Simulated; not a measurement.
## By hand: energy of one form of C over another

We look at the energy of one form of C over another. The value is E(A) − E(B), in meV per atom.

A: C (P-62c), 28 atoms in the cell; this is a hypothetical stacking of flat graphene layers, each twisted against the next, built by hand and not matched to a measured structure. Conventional cell: a = 6.5208 Å, b = 6.5208 Å, c = 6.8708 Å, α = 90.00°, β = 90.00°, γ = 120.00°.

B: C (graphite, P6₃/mmc), 4 atoms in the cell. Conventional cell: a = 2.465 Å, b = 2.465 Å, c = 6.741 Å, α = 90.00°, β = 90.00°, γ = 120.00°.

The program with PAW potentials; structures come from PBE+D3(BJ) relaxations, nuclei static, no net charge. The program runs with its PAW set soft_1. Other levels take these structures. The lattices are those relaxed with PBE+D3(BJ), so at other levels the solids can be strained, which adds to the spread. Larger cells are relaxed from a start prepared with the learned potential CHGNet, on a coarser mesh till forces fall under 0.03 eV/Å, which some starts already meet. Neither column holds a dispersion term: r2SCAN was run with D4, which is taken off here, and PBEsol was run without one.

The k-meshes are 6×6×5 for A and 18×18×6 for B. They aren't exactly equal in density, and a difference of a few meV per atom between such layered semimetals is sensitive to the mesh, so take the results as rough.

Total energies of the cells in eV, at zero smearing width. They compare only within one column; the weights balance every element.

```
cell             atoms  weight       r2SCAN       PBEsol
---------------  -----  ------  -----------  -----------
A: C (P-62c)        28      +1  -7046.51399  -6907.24703
B: C (graphite)      4      −7  -1006.65673   -986.75990
```

r2SCAN: (-7046.51399) − 7 × (-1006.65673) = 0.083 eV; dividing by 28 atoms gives 3 meV/atom.

PBEsol: (-6907.24703) − 7 × (-986.75990) = 0.072 eV; dividing by 28 atoms gives 3 meV/atom.
